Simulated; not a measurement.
# ZnS: response to strain

The reference is ZnS in the zinc blende structure (space group F-43m, No. 216).

```
ZnS
1.0
    0.00000     2.72172     2.72172
    2.72172     0.00000     2.72172
    2.72172     2.72172     0.00000
Zn S
1 1
Direct
  0.00000   0.00000   0.00000
  0.25000   0.25000   0.25000
```

Cartesian axes are those of the cell as printed.

Strains are applied to the cell and any free atomic positions relax; under biaxial strain the out-of-plane vector relaxes too.

Calculations: unnamed code, PBE, PAW, cutoff 420 eV, no SOC.

Notes on the quantities. in-plane stress: mean in-plane stress (compression positive).

```csv
change,in-plane stress,band gap,out-of-plane strain
base,–,2.02 eV,–
"biaxial strain −2.50 %, plane normal [001], relaxed out of plane",+2.4 GPa,2.03 eV,+2.84 %
"biaxial strain −2.00 %, plane normal [001], relaxed out of plane",+1.9 GPa,2.03 eV,+2.28 %
"biaxial strain −1.50 %, plane normal [001], relaxed out of plane",+1.4 GPa,2.03 eV,+1.71 %
"biaxial strain −1.00 %, plane normal [001], relaxed out of plane",+0.9 GPa,2.03 eV,+1.15 %
"biaxial strain −0.50 %, plane normal [001], relaxed out of plane",+0.5 GPa,2.02 eV,+0.58 %
"biaxial strain +0.50 %, plane normal [001], relaxed out of plane",?,?,?
"biaxial strain +1.00 %, plane normal [001], relaxed out of plane",-0.9 GPa,1.93 eV,-1.15 %
"biaxial strain +1.50 %, plane normal [001], relaxed out of plane",-1.3 GPa,1.89 eV,-1.74 %
"biaxial strain +2.00 %, plane normal [001], relaxed out of plane",-1.7 GPa,1.85 eV,-2.34 %
```

Task: What belongs in the blanks?

Result: 
- biaxial strain +0.50 %, plane normal [001], relaxed out of plane, in-plane stress: -0.4 GPa
- biaxial strain +0.50 %, plane normal [001], relaxed out of plane, band gap: 1.97 eV
- biaxial strain +0.50 %, plane normal [001], relaxed out of plane, out-of-plane strain: -0.57 %

No phonon test of stability was made.
